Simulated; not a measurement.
Be on the Ga site + N vacancy in wurtzite GaN. All values below come from PBE, PAW (plane waves to 420 eV).

Input file:

Input:
```yaml
crystal:
  lattice:
    - [9.65542959, 0.0, 0.0]
    - [0.0, 11.14912974, 0.0]
    - [0.0, 0.0, 10.4861943]
  atoms:
    - { symbol: Be, position: [-0.0034004578, 0.1293732607, 0.5145111537] }
    - { symbol: Ga, position: [0.00202347, 0.3342821581, 0.255343975] }
    - { symbol: Ga, position: [0.1632132949, 0.0826250148, 0.2570791316] }
    - { symbol: Ga, position: [0.1556715573, 0.4142496417, 0.4919467087] }
    - { symbol: N, position: [-0.0016264442, 0.1714624582, 0.1872187232] }
    - { symbol: N, position: [0.1521086299, 0.0861673209, 0.4469321695] }
    - { symbol: N, position: [0.1688353658, 0.4195877737, 0.1885113492] }
    - { symbol: Ga, position: [0.0006371858, 0.1673156209, 1.0004287879] }
    - { symbol: Ga, position: [-0.0000720348, 0.3301829919, 0.7407456941] }
    - { symbol: Ga, position: [0.1649770029, 0.0846690838, 0.7506138581] }
    - { symbol: Ga, position: [0.1654931819, 0.4162543183, 0.9972436933] }
    - { symbol: N, position: [-0.0018033664, 0.1595711235, 0.6753483088] }
    - { symbol: N, position: [0.0008136502, 0.3318173914, 0.9336886278] }
    - { symbol: N, position: [0.166489114, 0.0838205239, 0.9372540581] }
    - { symbol: N, position: [0.1675499788, 0.4177612578, 0.6842063841] }
    - { symbol: Ga, position: [0.0003566249, 0.6678734932, 0.4983223588] }
    - { symbol: Ga, position: [0.000165475, 0.833930832, 0.2491307599] }
    - { symbol: Ga, position: [0.1665650688, 0.5843060483, 0.2479290379] }
    - { symbol: Ga, position: [0.1668066466, 0.9177050529, 0.4998115625] }
    - { symbol: N, position: [-0.0002564194, 0.667743581, 0.1867008162] }
    - { symbol: N, position: [-0.000269326, 0.8335807559, 0.4378190184] }
    - { symbol: N, position: [0.1661228618, 0.5847316798, 0.4362911077] }
    - { symbol: N, position: [0.1667053783, 0.9186332491, 0.1895379652] }
    - { symbol: Ga, position: [-0.0000306967, 0.6672151975, 0.9983221293] }
    - { symbol: Ga, position: [0.0000273386, 0.8332936183, 0.749780612] }
    - { symbol: Ga, position: [0.1668006201, 0.5818539734, 0.7479678598] }
    - { symbol: Ga, position: [0.1661203972, 0.9180826273, 1.0002562978] }
    - { symbol: N, position: [0.0004452428, 0.6658469983, 0.6870872292] }
    - { symbol: N, position: [0.0005277658, 0.8335881718, 0.9379430948] }
    - { symbol: N, position: [0.1667374709, 0.5833380826, 0.9361314758] }
    - { symbol: N, position: [0.1666142709, 0.9153467281, 0.68820718] }
    - { symbol: Ga, position: [0.3244790243, 0.1662880105, 0.501832517] }
    - { symbol: Ga, position: [0.3322617813, 0.3339604765, 0.2497836098] }
    - { symbol: Ga, position: [0.500434786, 0.0841721902, 0.2507594012] }
    - { symbol: Ga, position: [0.5007437336, 0.4160872611, 0.4984981305] }
    - { symbol: N, position: [0.3319350013, 0.166002679, 0.1897138815] }
    - { symbol: N, position: [0.331882233, 0.3322541386, 0.4382669878] }
    - { symbol: N, position: [0.5007203448, 0.0858937727, 0.4390147661] }
    - { symbol: N, position: [0.4999312365, 0.4164609064, 0.1877273097] }
    - { symbol: Ga, position: [0.3327114711, 0.1666974933, 1.0007336106] }
    - { symbol: Ga, position: [0.3327764954, 0.3327372612, 0.747676495] }
    - { symbol: Ga, position: [0.5006940444, 0.0837005464, 0.7496298368] }
    - { symbol: Ga, position: [0.5003888786, 0.4161146469, 0.998822746] }
    - { symbol: N, position: [0.3335515662, 0.1663745773, 0.6886486965] }
    - { symbol: N, position: [0.3337090848, 0.3329219893, 0.9377617798] }
    - { symbol: N, position: [0.5002188906, 0.0833191736, 0.939067453] }
    - { symbol: N, position: [0.5007054318, 0.4160291778, 0.6872818196] }
    - { symbol: Ga, position: [0.3330224115, 0.6666850562, 0.4988935942] }
    - { symbol: Ga, position: [0.3336121416, 0.8346345469, 0.249972249] }
    - { symbol: Ga, position: [0.5000858754, 0.5842077185, 0.2488113023] }
    - { symbol: Ga, position: [0.5004948992, 0.9180099942, 0.5000780786] }
    - { symbol: N, position: [0.3339755614, 0.6684077695, 0.1873201196] }
    - { symbol: N, position: [0.3335060834, 0.8343922081, 0.4385575755] }
    - { symbol: N, position: [0.5001925261, 0.5837877745, 0.4370895949] }
    - { symbol: N, position: [0.5006441565, 0.917813863, 0.1886721638] }
    - { symbol: Ga, position: [0.3330665827, 0.66681099, 0.9993079011] }
    - { symbol: Ga, position: [0.3332985608, 0.8325145565, 0.7497824514] }
    - { symbol: Ga, position: [0.499706523, 0.5827107266, 0.7489691357] }
    - { symbol: Ga, position: [0.4997962095, 0.9169269961, 0.9996834931] }
    - { symbol: N, position: [0.3331778682, 0.6660609713, 0.6870330938] }
    - { symbol: N, position: [0.3332484034, 0.8333431788, 0.9379521729] }
    - { symbol: N, position: [0.5001544385, 0.5833626835, 0.9369763647] }
    - { symbol: N, position: [0.4997900183, 0.91628112, 0.6886756462] }
    - { symbol: Ga, position: [0.6752435747, 0.169233901, 0.4990010286] }
    - { symbol: Ga, position: [0.6680864754, 0.3332851465, 0.2493841421] }
    - { symbol: Ga, position: [0.8366149862, 0.0843781506, 0.2526047902] }
    - { symbol: Ga, position: [0.8477224187, 0.415191453, 0.4922882749] }
    - { symbol: N, position: [0.6682314727, 0.1668081285, 0.1894780851] }
    - { symbol: N, position: [0.6693359567, 0.3320369047, 0.4391947586] }
    - { symbol: N, position: [0.8493381287, 0.0877906643, 0.4426864738] }
    - { symbol: N, position: [0.8367030567, 0.4190085878, 0.1887235057] }
    - { symbol: Ga, position: [0.6678801402, 0.1665680939, 1.0008366849] }
    - { symbol: Ga, position: [0.6669882652, 0.333038492, 0.7480916555] }
    - { symbol: Ga, position: [0.831600983, 0.083456099, 0.7470766217] }
    - { symbol: Ga, position: [0.8349316767, 0.4160493342, 0.9980997126] }
    - { symbol: N, position: [0.6673744715, 0.1660195977, 0.6879043436] }
    - { symbol: N, position: [0.6670445677, 0.3333469086, 0.9378656531] }
    - { symbol: N, position: [0.8344491512, 0.0839919134, 0.9373397181] }
    - { symbol: N, position: [0.837152095, 0.4138887265, 0.6874636688] }
    - { symbol: Ga, position: [0.6668789277, 0.6666439863, 0.499616492] }
    - { symbol: Ga, position: [0.6677548125, 0.8349295822, 0.2494557605] }
    - { symbol: Ga, position: [0.833036403, 0.5843338038, 0.2482749292] }
    - { symbol: Ga, position: [0.8338267387, 0.9178683536, 0.5000521738] }
    - { symbol: N, position: [0.6671811633, 0.66781814, 0.1871997008] }
    - { symbol: N, position: [0.6666381989, 0.8344109345, 0.4378376725] }
    - { symbol: N, position: [0.8343804878, 0.5848216459, 0.4363393796] }
    - { symbol: N, position: [0.834162462, 0.9193012176, 0.1888884131] }
    - { symbol: Ga, position: [0.6673161442, 0.6670243109, 0.9986354323] }
    - { symbol: Ga, position: [0.6675340906, 0.8332856582, 0.7496506656] }
    - { symbol: Ga, position: [0.8338286167, 0.5816154316, 0.7477971492] }
    - { symbol: Ga, position: [0.8335382438, 0.9183166043, 1.00032438] }
    - { symbol: N, position: [0.6671084218, 0.666181912, 0.6870343893] }
    - { symbol: N, position: [0.6672185772, 0.8335926215, 0.9388497973] }
    - { symbol: N, position: [0.833691581, 0.5834559183, 0.9369645523] }
    - { symbol: N, position: [0.8335212205, 0.9154253276, 0.6878503288] }
  host:
    repeats: [3, 2, 2]
    atoms:
      - { symbol: Ga, position: [0.0, 0.3333333, 0.9996332] }
      - { symbol: Ga, position: [0.0, 0.6666667, 0.4996332] }
      - { symbol: Ga, position: [0.5, 0.1666667, 0.4996332] }
      - { symbol: Ga, position: [0.5, 0.8333333, 0.9996332] }
      - { symbol: N, position: [0.0, 0.3333333, 0.3763668] }
      - { symbol: N, position: [0.0, 0.6666667, 0.8763668] }
      - { symbol: N, position: [0.5, 0.1666667, 0.8763668] }
      - { symbol: N, position: [0.5, 0.8333333, 0.3763668] }
basis:
  ecutwfc: 420
  ecutrho_ratio: 4
  xc_grid: 2
kpoints:
  mp_grid: { grid: [2, 2, 2], shift: [0.5, 0.5, 0.5] }
hamiltonian:
  xc: pbe
  dispersion: none
  pseudopotentials: { kind: paw }
total_charge: 2
scf:
  n_extra_bands: 33
  occupations: { method: fermi_dirac, width: 0.01 }
relax:
  f_tol: 0.02
  max_steps: 90
checkpoint:
  write: qp2m0.run
  write_every: 1000
output:
  forces: true
  charged_corrections:
    epsilon: [5.954, 5.954, 6.14]
    static_epsilon: [10.494, 10.494, 11.662]
    defect_position: [0.0, 0.25, 0.469]
```

Output (later SCF tables left out, long numbers rounded):

```
Relaxation: its limit of steps is 90 (relax.max_steps)
WARN dft: RAYON_NUM_THREADS=4 ignored (pool sized by the plan → 4); use --threads N
Pseudopotentials: kind: paw
Pseudopotential: Be, paw, valence charge 2
Pseudopotential: Ga, paw, valence charge 13
Pseudopotential: N, paw, valence charge 5
Functional definition: PBE
Crystal: 95 atoms, lattice volume = 1128.835 Å³
Basis set: ecut = 420 eV, 22095 PW (Γ), exchange–correlation on 144×150×144 points (8 copies of the dense FFT grid, shifted against one another)
Bands: 456, of which v1, the nominal top of the filled ones, is band 423 counted from 1 (422 counted from 0)
Symmetry: 1 space group operations
Space group: P1 (ITA 1), of the structure as read, at distance tolerance 1.0e-4 Å
k-points: 4 of 8 (time reversal used)
Initial density: superposition of atomic densities (neutral atoms scaled as one to the charged cell's electrons …
Initial wavefunctions: pseudopotential atomic-orbital guess
Eigensolver: davidson
Functional: x = pbe(κ = 0.804, μ = 0.219515), c = pbe(β = 0.066725)
WARN: concurrent solve slots capped 4 → 2 …
SCF iter   1: F=—  HF=-196002.479991 eV  |F-HF|=—  |Δ(HF+E_count)|=         —  Δρ=1.29e-2  dr2=5.10e0  ethr=1.77e-3  ⟨swp⟩=6.8  Hψ=6403  notcnv=0  defer=79
all-band conjugate gradients solve this SCF's bands
preconditioner: auto → Resta (q_TF=auto, 2.600 Å⁻¹)
SCF iter   2: F=—  HF=-196002.018314 eV  |F-HF|=—  |Δ(HF+E_count)|=   4.62e-1  Δρ=6.35e-3  dr2=1.10e0  ethr=6.03e-4  ⟨swp⟩=3.0  Hψ=2294  notcnv=0  defer=112
SCF iter   3: F=—  HF=-196001.854604 eV  |F-HF|=—  |Δ(HF+E_count)|=   1.64e-1  Δρ=3.19e-3  dr2=2.52e-1  ethr=1.29e-4  ⟨swp⟩=2.5  Hψ=1906  notcnv=0  defer=112
SCF iter   4: F=—  HF=-196001.822712 eV  |F-HF|=—  |Δ(HF+E_count)|=   3.19e-2  Δρ=2.15e-3  dr2=2.10e-1  ethr=2.98e-5  ⟨swp⟩=3.0  Hψ=3252  notcnv=0  defer=112
SCF iter   5: F=—  HF=-196001.810703 eV  |F-HF|=—  |Δ(HF+E_count)|=   1.20e-2  Δρ=4.86e-4  dr2=1.07e-2  ethr=2.49e-5  ⟨swp⟩=2.0  Hψ=2272  notcnv=0  defer=112
[...]
  atom  26  Ga     0.00069329     0.00393751     0.00125622
  atom  27  Ga    -0.00008429    -0.00030066     0.00069283
  atom  28  N     -0.00012132     0.00020280    -0.00215363
  atom  29  N      0.00021418    -0.00046613    -0.00056297
  atom  30  N     -0.00105825     0.00254546    -0.00296727
  atom  31  N      0.00174974    -0.00009808    -0.00018361
  atom  32  Ga    -0.00044292     0.00134044     0.00070194
  atom  33  Ga    -0.00267579     0.00152802    -0.00213398
  atom  34  Ga    -0.00081043    -0.00136485    -0.00092508
  atom  35  Ga     0.00008558    -0.00059952     0.00078087
  atom  36  N      0.00252532    -0.00042446    -0.00221772
  atom  37  N      0.00219045     0.00128092     0.00142033
  atom  38  N     -0.00152608     0.00064902    -0.00073661
  atom  39  N     -0.00007028    -0.00020686     0.00146952
  atom  40  Ga     0.00191225    -0.00027676     0.00187360
  atom  41  Ga     0.00168129    -0.00247470     0.00189208
  atom  42  Ga     0.00070325     0.00040941    -0.00060455
  atom  43  Ga    -0.00098091    -0.00008256     0.00054044
  atom  44  N     -0.00015913    -0.00077347    -0.00003498
  atom  45  N      0.00158882    -0.00206467    -0.00233766
  atom  46  N     -0.00071633     0.00169933     0.00123832
  atom  47  N     -0.00005392     0.00247151     0.00008777
  atom  48  Ga    -0.00113017    -0.00181058    -0.00028669
  atom  49  Ga     0.00000160    -0.00014579    -0.00071824
  atom  50  Ga     0.00002585    -0.00017094    -0.00122490
  atom  51  Ga    -0.00049904     0.00167094     0.00092652
  atom  52  N     -0.00048505    -0.00024880     0.00175491
  atom  53  N      0.00154323    -0.00180948     0.00020702
  atom  54  N      0.00013871     0.00042174    -0.00051820
  atom  55  N     -0.00062898    -0.00035274    -0.00092276
  atom  56  Ga    -0.00087284    -0.00045498     0.00183007
  atom  57  Ga     0.00000860     0.00042651     0.00029810
  atom  58  Ga    -0.00034676    -0.00078684    -0.00163338
  atom  59  Ga     0.00025407    -0.00108838    -0.00042457
  atom  60  N     -0.00014784    -0.00060095     0.00016476
  atom  61  N      0.00005121    -0.00004872    -0.00111522
  atom  62  N     -0.00013470    -0.00132125    -0.00059313
  atom  63  N     -0.00040747    -0.00168145     0.00068740
  atom  64  Ga     0.00077096    -0.00129171     0.00133727
  atom  65  Ga     0.00342904     0.00078943    -0.00074729
  atom  66  Ga     0.00490521     0.00087483     0.00297824
  atom  67  Ga    -0.00245895     0.00274145     0.00210554
  atom  68  N     -0.00257894     0.00000059    -0.00375719
  atom  69  N     -0.00198431     0.00253788     0.00206261
  atom  70  N     -0.00088554     0.00279782     0.00329787
  atom  71  N     -0.00296131     0.00171986    -0.00288333
  atom  72  Ga    -0.00136304    -0.00051417     0.00197001
  atom  73  Ga    -0.00070329    -0.00209591     0.00181654
  atom  74  Ga    -0.00056944    -0.00067112     0.00264769
  atom  75  Ga    -0.00077461     0.00046249     0.00038144
  atom  76  N     -0.00067048     0.00019736    -0.00003896
  atom  77  N     -0.00095673    -0.00214679    -0.00201641
  atom  78  N     -0.00067766     0.00140799    -0.00200412
  atom  79  N     -0.00027434     0.00077659    -0.00111425
  atom  80  Ga     0.00185649    -0.00040681    -0.00001237
  atom  81  Ga    -0.00003992    -0.00099748    -0.00098418
  atom  82  Ga    -0.00024167    -0.00253581    -0.00224286
  atom  83  Ga    -0.00190749    -0.00286447    -0.00208772
  atom  84  N      0.00030998     0.00009676     0.00125316
  atom  85  N     -0.00179666    -0.00275063    -0.00007867
  atom  86  N     -0.00165930    -0.00074661     0.00272843
  atom  87  N     -0.00120628    -0.00080779    -0.00246782
  atom  88  Ga     0.00080760     0.00036389     0.00166402
  atom  89  Ga     0.00027643     0.00004424     0.00068934
  atom  90  Ga    -0.00080867     0.00398287    -0.00082560
  atom  91  Ga    -0.00021319    -0.00055850    -0.00004829
  atom  92  N     -0.00001214    -0.00036075     0.00029924
  atom  93  N     -0.00016686    -0.00009670    -0.00092464
  atom  94  N      0.00101839     0.00206938    -0.00263698
  atom  95  N      0.00016396    -0.00075648     0.00034540
  max |Σ_I F_I| component: 1.54e-4 eV/Å
--- Charged-cell corrections in eV (Makov–Payne, q = +2.000 e, ε = [10.494, 10.494, 11.662]) ---
  F (periodic)     = -196003.749007  (uncorrected; the corrections below are reported, never added to it)
  E_corr1          = +0.717697  (monopole, q²α_M/2ε̄L, of the cell on which ε is isotropic)
  F Makov-Payne    = -196003.031310  (F + E_corr1; no measured alignment; for a localised charge, not one spread in a band: unchecked)
  no potential alignment in this run, which stands beside a crystal …
--- Band table (eV) ---
--- Relaxed structure (9 steps of the walk, 9 accepted, 0 SCFs on fresh bases) ---
  F+E_penalty+E_count = -196003.74900728 eV   max|allowed force component| = 8.934e-3 eV/Å
  atoms:
    - { symbol: Be, position: [0.000257, 0.124240, 0.515494] }
    - { symbol: Ga, position: [0.000271, 0.332533, 0.207023] }
    - { symbol: Ga, position: [0.165149, 0.083465, 0.255534] }
    - { symbol: Ga, position: [0.199440, 0.433134, 0.511698] }
    - { symbol: N, position: [0.000276, 0.165176, 0.185704] }
    - { symbol: N, position: [0.153791, 0.087757, 0.443868] }
    - { symbol: N, position: [0.168267, 0.417647, 0.186411] }
    - { symbol: Ga, position: [0.000271, 0.162050, 0.993810] }
    - { symbol: Ga, position: [0.000252, 0.326049, 0.742016] }
    - { symbol: Ga, position: [0.166010, 0.082474, 0.746792] }
    - { symbol: Ga, position: [0.169130, 0.417418, 0.992300] }
    - { symbol: N, position: [0.000257, 0.162434, 0.674104] }
    - { symbol: N, position: [0.000271, 0.331776, 0.934507] }
    - { symbol: N, position: [0.167356, 0.082476, 0.935690] }
    - { symbol: N, position: [0.167383, 0.416198, 0.688961] }
    - { symbol: Ga, position: [0.000275, 0.668561, 0.501759] }
    - { symbol: Ga, position: [0.000269, 0.834307, 0.249624] }
    - { symbol: Ga, position: [0.166920, 0.585195, 0.247261] }
    - { symbol: Ga, position: [0.165774, 0.917225, 0.499973] }
    - { symbol: N, position: [0.000277, 0.666859, 0.188179] }
    - { symbol: N, position: [0.000267, 0.832194, 0.437833] }
    - { symbol: N, position: [0.166033, 0.584223, 0.436662] }
    - { symbol: N, position: [0.166423, 0.918125, 0.189053] }
    - { symbol: Ga, position: [0.000278, 0.667781, 0.999903] }
    - { symbol: Ga, position: [0.000258, 0.834256, 0.750689] }
    - { symbol: Ga, position: [0.166376, 0.586233, 0.751708] }
    - { symbol: Ga, position: [0.167041, 0.916642, 1.000295] }
    - { symbol: N, position: [0.000268, 0.666549, 0.688515] }
    - { symbol: N, position: [0.000268, 0.833389, 0.938717] }
    - { symbol: N, position: [0.167129, 0.584069, 0.938254] }
    - { symbol: N, position: [0.167067, 0.915349, 0.687868] }
    - { symbol: Ga, position: [0.327975, 0.163371, 0.501386] }
    - { symbol: Ga, position: [0.334374, 0.331686, 0.246948] }
    - { symbol: Ga, position: [0.500283, 0.083024, 0.250608] }
    - { symbol: Ga, position: [0.500267, 0.416233, 0.499596] }
    - { symbol: N, position: [0.331920, 0.165699, 0.189843] }
    - { symbol: N, position: [0.332792, 0.331537, 0.436257] }
    - { symbol: N, position: [0.500281, 0.085535, 0.438970] }
    - { symbol: N, position: [0.500268, 0.416670, 0.188482] }
    - { symbol: Ga, position: [0.332952, 0.164603, 1.000613] }
    - { symbol: Ga, position: [0.336320, 0.329612, 0.751633] }
    - { symbol: Ga, position: [0.500262, 0.081951, 0.750529] }
    - { symbol: Ga, position: [0.500274, 0.417111, 0.999963] }
    - { symbol: N, position: [0.333816, 0.165611, 0.688458] }
    - { symbol: N, position: [0.334637, 0.332211, 0.938478] }
    - { symbol: N, position: [0.500276, 0.083358, 0.938907] }
    - { symbol: N, position: [0.500266, 0.415870, 0.687213] }
    - { symbol: Ga, position: [0.336570, 0.671941, 0.500189] }
    - { symbol: Ga, position: [0.333444, 0.834749, 0.248770] }
    - { symbol: Ga, position: [0.500270, 0.584006, 0.249073] }
    - { symbol: Ga, position: [0.500276, 0.919019, 0.500274] }
    - { symbol: N, position: [0.333634, 0.666988, 0.188299] }
    - { symbol: N, position: [0.333364, 0.835748, 0.437365] }
    - { symbol: N, position: [0.500263, 0.583188, 0.438200] }
    - { symbol: N, position: [0.500278, 0.917051, 0.188152] }
    - { symbol: Ga, position: [0.334601, 0.667609, 0.999795] }
    - { symbol: Ga, position: [0.333634, 0.833765, 0.750515] }
    - { symbol: Ga, position: [0.500274, 0.583221, 0.750133] }
    - { symbol: Ga, position: [0.500271, 0.916662, 0.999990] }
    - { symbol: N, position: [0.333537, 0.666106, 0.687607] }
    - { symbol: N, position: [0.333573, 0.833352, 0.938505] }
    - { symbol: N, position: [0.500273, 0.582958, 0.937980] }
    - { symbol: N, position: [0.500264, 0.916004, 0.688170] }
    - { symbol: Ga, position: [0.672565, 0.163390, 0.501383] }
    - { symbol: Ga, position: [0.666163, 0.331695, 0.246930] }
    - { symbol: Ga, position: [0.835407, 0.083461, 0.255543] }
    - { symbol: Ga, position: [0.801097, 0.433130, 0.511694] }
    - { symbol: N, position: [0.668637, 0.165700, 0.189853] }
    - { symbol: N, position: [0.667745, 0.331538, 0.436245] }
    - { symbol: N, position: [0.846721, 0.087722, 0.443868] }
    - { symbol: N, position: [0.832282, 0.417647, 0.186404] }
    - { symbol: Ga, position: [0.667593, 0.164601, 1.000619] }
    - { symbol: Ga, position: [0.664201, 0.329602, 0.751632] }
    - { symbol: Ga, position: [0.834513, 0.082463, 0.746798] }
    - { symbol: Ga, position: [0.831410, 0.417418, 0.992295] }
    - { symbol: N, position: [0.666719, 0.165603, 0.688456] }
    - { symbol: N, position: [0.665901, 0.332208, 0.938477] }
    - { symbol: N, position: [0.833186, 0.082466, 0.935697] }
    - { symbol: N, position: [0.833152, 0.416190, 0.688965] }
    - { symbol: Ga, position: [0.663966, 0.671921, 0.500183] }
    - { symbol: Ga, position: [0.667102, 0.834749, 0.248777] }
    - { symbol: Ga, position: [0.833631, 0.585192, 0.247248] }
    - { symbol: Ga, position: [0.834752, 0.917212, 0.499977] }
    - { symbol: N, position: [0.666913, 0.666983, 0.188306] }
    - { symbol: N, position: [0.667172, 0.835736, 0.437369] }
    - { symbol: N, position: [0.834517, 0.584216, 0.436659] }
    - { symbol: N, position: [0.834116, 0.918124, 0.189053] }
    - { symbol: Ga, position: [0.665942, 0.667605, 0.999802] }
    - { symbol: Ga, position: [0.666887, 0.833759, 0.750515] }
    - { symbol: Ga, position: [0.834166, 0.586229, 0.751723] }
    - { symbol: Ga, position: [0.833496, 0.916637, 1.000303] }
    - { symbol: N, position: [0.667007, 0.666097, 0.687604] }
    - { symbol: N, position: [0.666965, 0.833347, 0.938505] }
    - { symbol: N, position: [0.833419, 0.584072, 0.938261] }
    - { symbol: N, position: [0.833442, 0.915346, 0.687867] }
```
